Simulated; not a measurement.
Band offset of Si/ZnSe (110) on Si by the potential line-up, from a (110) superlattice of 7 layers of Si and 7 of ZnSe (both in the zinc blende type), in-plane lattice that of Si; the cell holds Si14Zn7Se7. Offsets are the edge of ZnSe less that of Si.

Levels used, each named beside its values: PBE (plane waves to 420 eV, PAW); HSE06 (plane waves to 420 eV, PAW). Geometries and values that name no level are of the first. Scalar-relativistic, without spin–orbit coupling; PBE gaps are too small against experiment. Its k-point mesh 6×5×1, Fermi–Dirac width 0.01 eV. HSE06 ran on meshes of its own (5×4×5); its edges and gaps are taken over the mesh and over extra points off it, mostly where PBE has its edges.

```csv
quantity (eV),Si,ZnSe
valence edge over the bulk's mean potential (HSE06),4.333,1.425
conduction edge over the same (HSE06),5.494,3.613
```

In the superlattice the mean electrostatic potential energy in ZnSe lies +2.064 eV against that in Si (PBE).

Work out the offsets.

Valence: 1.425 − (4.333) + (+2.064) = -0.84 eV. Conduction: 3.613 − (5.494) + (+2.064) = +0.18 eV.
